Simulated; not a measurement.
Some atoms of an NVE trajectory of WSe2 (2H layers), cell W32Se64, with the crystal as the starting point [in the run: it stayed crystalline; mean temperature 472 K (target 500 K); density 9.33 g/cm³; under uneven stress (diagonal components 1.3 GPa apart)]; time step 3.0 fs, velocity Verlet. The numbers are results of PBE + D3(BJ), large-core Se (plane waves, PAW), not measurements. On the run's last frame a denser k-mesh moved the forces by 0.024 eV/Å rms, the static pressure by -0.43 GPa and the free energy by -22 meV/atom, which is about how far such values are converged.

| atom | mass (u) | x y z (Å) | v (Å/fs) | F (eV/Å) |
|---|---|---|---|---|
| Se1 | 78.971 | 1.68113 1.04758 4.93267 | 0.003515 -0.002388 -0.001107 | 0.6849 -0.3651 0.0237 |
| Se42 | 78.971 | 4.98968 10.37698 11.33414 | 0.002966 0.002115 0.000711 | 1.1041 -0.8806 0.5709 |
| Se53 | 78.971 | 6.58361 3.94036 4.87670 | 0.001967 -0.000256 -0.004214 | 0.1652 -0.8776 0.5641 |
| W58 | 183.840 | 6.63924 1.97198 3.27080 | -0.003203 -0.002156 0.000700 | -0.3010 -0.6024 -0.1134 |
| Se64 | 78.971 | 8.32271 6.79107 1.47528 | 0.006257 -0.002319 -0.004543 | -0.4560 -0.2047 1.1826 |
| W84 | 183.840 | 11.54385 4.73382 3.28848 | -0.000374 -0.000841 0.000877 | -0.0291 0.2061 0.1026 |

Task: Give their positions one step later.

Result: x' = x + vΔt + FΔt²/(2m), with 1 eV/(Å·u) = 0.0096485 Å/fs².
```tsv
atom	x' y' z' (Å)
Se1	1.69206 1.04021 4.92936
Se42	4.99918 10.38284 11.33659
Se53	6.58960 3.93911 4.86437
W58	6.62956 1.96537 3.27288
Se64	8.34123 6.78400 1.46230
W84	11.54272 4.73135 3.29113
```
